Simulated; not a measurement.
**Ti3Al: response to strain**

Base system: Ti3Al (space group P6_3/mmc, No. 194; a = 5.7471 Å, c = 4.6315 Å). Axes: x lies along a and z along c of the hexagonal cell.

Strains are applied to the cell and any free atomic positions relax; under biaxial strain the out-of-plane vector relaxes too.

All numbers come from r2SCAN, spin-orbit coupling left out.

Candidates:
(a) biaxial strain +3.09 %, plane normal [001], relaxed out of plane
(b) biaxial strain +2.51 %, plane normal [001], relaxed out of plane
(c) biaxial strain +0.48 %, plane normal [001], relaxed out of plane
(d) biaxial strain +2.13 %, plane normal [001], relaxed out of plane

Notes on the quantities. energy relative to the base: free energy F.

Order them by energy relative to the base, lowest first.

(c) biaxial strain +0.48 %, plane normal [001], relaxed out of plane (+0.6 meV/atom), (d) biaxial strain +2.13 %, plane normal [001], relaxed out of plane (+11 meV/atom), (b) biaxial strain +2.51 %, plane normal [001], relaxed out of plane (+15 meV/atom), (a) biaxial strain +3.09 %, plane normal [001], relaxed out of plane (+23 meV/atom)

No phonon test of stability was made. The final runs are not spin-polarised.
